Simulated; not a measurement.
## YN with two functionals, tensor shear ε_xz = −3.61 %

Base system: YN in the rock salt structure (space group Fm-3m, No. 225; a = 4.906 Å). Axes: x, y, z lie along the cube axes.

(Cell as relaxed with PBE.)

Levels (PAW): PBE (420 eV, spin-orbit coupling left out); PBEsol (420 eV, spin-orbit coupling left out).

Each level relaxes its own structure.

```csv
base,PBE,PBEsol
volume per atom,14.76 Å³,14.31 Å³
lattice parameter a,9.271 bohr,9.177 bohr
band gap,0.21 eV,0.08 eV
```

It is then changed as follows: tensor shear ε_xz = −3.61 % (engineering shear γ = -0.0722), atoms relaxed at fixed cell.

```json
[
 {"quantity": "shortest interatomic distance", "PBE": "4.635 bohr", "PBEsol": "___"},
 {"quantity": "energy relative to the base (free energy F)", "PBE": "+30 meV/atom", "PBEsol": "___"},
 {"quantity": "pressure (mean of the normal stresses, compression positive)", "PBE": "0.1 GPa", "PBEsol": "___"},
 {"quantity": "band gap", "PBE": "zero", "PBEsol": "___"}
]
```

Question: What does PBEsol give?

Answer: 
- shortest interatomic distance, PBEsol: 4.588 bohr
- energy relative to the base (free energy F), PBEsol: +29 meV/atom
- pressure (mean of the normal stresses, compression positive), PBEsol: 0.0 GPa
- band gap, PBEsol: zero

PBE's shortest interatomic distance lies 0.047 bohr above PBEsol's (1.0 %); PBE's energy relative to the base lies 0.4 meV/atom above PBEsol's; the two agree on the band gap. Neither level is exact; PBEsol is the comparison here, not a measurement.

A case with no gap was solved on a k-mesh chosen for an insulator, which is coarse for it. The cells carry an imposed strain or load. Stability against distortions was not tested. The base started in Pnma and relaxed to Fm-3m at this level. The final runs are not spin-polarised. The zero or small gap of YN can change with the level of theory.
